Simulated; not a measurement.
Worked example: self-consistent single point of BAs (P6_3mc, 4 atoms in the cell) in the unnamed code.

Method: HSE06, default PAW files made with PBE (plane waves; the unnamed code).

```xyz
4
Lattice="3.3909 0.0000 0.0000 -1.6955 2.9366 0.0000 0.0000 0.0000 5.6095" Properties=species:S:1:pos:R:3 pbc="T T T"
B      0.0000     1.9578     2.1018
B      1.6955     0.9789     4.9066
As     0.0000     1.9578     0.0018
As     1.6955     0.9789     2.8066
```

Reference input (self-consistent single point, DFT, HSE06, plane waves, default PAW files made with PBE): basis.ecutwfc = 420 eV; kpoints.mp_grid.grid = 6 6 3; hamiltonian.xc = hse06; hamiltonian.pseudopotentials = {kind: paw} (the program's default PAW files); scf.occupations.method = gaussian; scf.occupations.width = 0.01 eV. This run's input differs from it in these lines:

Unnamed-code input:
```diff
@@ -13,3 +13,3 @@
 kpoints:
-  mp_grid: { grid: [6, 6, 3] }
+  mp_grid: { grid: [6, 6, 4] }
 hamiltonian:
```

Log, with long lists cut:

```
   [... inner SCF lines left out ...]
SCF 1 stopped early in 3 iterations: F = -10024.149914 eV  dr2 = 3.25e-5
Functional: x = pbe(κ = 0.804, μ = 0.2195149727645171) + 0.25 (exact − pbe) at short range (hse, ω = 0.20786987370883472 Å⁻¹), c = pbe(β = 0.06672455060314922); HSE06 as pw.x's `hse` composes it (authors' and Libxc's form: `xc: wpbeh`)
Exchange kernel: α = 0.2500, screened, ω = 0.2079 Å⁻¹, Wigner–Seitz truncation, v(0) = 1045.5383 eV·Å³, q-mesh 6×6×4, nearest image of the exchange supercell L = 20.35 Å, pair-density grid 15×15×24, without the augmentation charges, whose exchange [...]
SCF 2 stopped early in 6 iterations: F = -10026.906922 eV  dr2 = 2.59e-6
hybrid outer 1: dexx = +1.000e-2 eV, tail = 1.06e-4 eV
Exchange kernel: α = 0.2500, screened, ω = 0.2079 Å⁻¹, Wigner–Seitz truncation, v(0) = 1045.5383 eV·Å³, q-mesh 6×6×4, nearest image of the exchange supercell L = 20.35 Å, pair-density grid 15×15×24, without the augmentation charges, whose exchange [...]
SCF 3 converged in 5 iterations: F = -10026.907328 eV  dr2 = 4.24e-10
hybrid outer 2: dexx = +3.973e-7 eV, tail = 1.97e-8 eV, Δε = 2.12e-3 eV (about 6.99e-5 eV left of the loop's levels), ΔF = 4.72e-4 eV/Å (tail 2.19e-4)
hybrid SCF converged: 2 outer / 11 inner (+3 warm-up), last move |dexx| = 3.97e-7 eV, tail = 1.97e-8 eV
Stability not checked (fock_operator)
Free energy (F): -10026.907328 eV
Frozen-core exchange: fock
Internal energy: -10026.907328 eV  (E = F + TS)
E sigma→0 (E₀):  -10026.907328 eV
Fermi energy:    11.499252 eV
--- Forces (eV/Å), atoms counted from 1 ---
  atom   1  B     -0.00000000    -0.00000000     0.01974556
  atom   2  B     -0.00000000     0.00000000     0.01974556
  atom   3  As    -0.00000000     0.00000000    -0.01972824
  atom   4  As     0.00000000    -0.00000000    -0.01972824
--- Stress (GPa, compression-positive) ---
       -3.902030      -0.000000       0.000000
        0.000000      -3.902030       0.000000
        0.000000       0.000000      -4.060680
  P = ⅓ Tr σ = -3.9549 GPa (-39.549 kbar)
  The stress holds the Pulay correction. Without it, at fixed plane waves, as pw.x and ABINIT print it: P = -4.0480 GPa
```

The run converged, with 14 iterations in all over 3 SCF loops. Against the reference run the free energy drops by 1.6 meV/atom, the pressure stays at -3.95 GPa, the largest force goes from 0.016 to 0.020 eV/Å and the gap on the mesh stays at 1.798 eV.

The starting cell comes from a database of computed structures (which also holds hypothetical and non-ambient phases and stackings), without a prior relaxation at this level. With a pressure of about -4 GPa the cell is away from its equilibrium volume at this level. The unnamed code's pressure includes its estimate of the finite-basis (Pulay) stress.

Cost on one core of a shared machine: roughly 50 s.
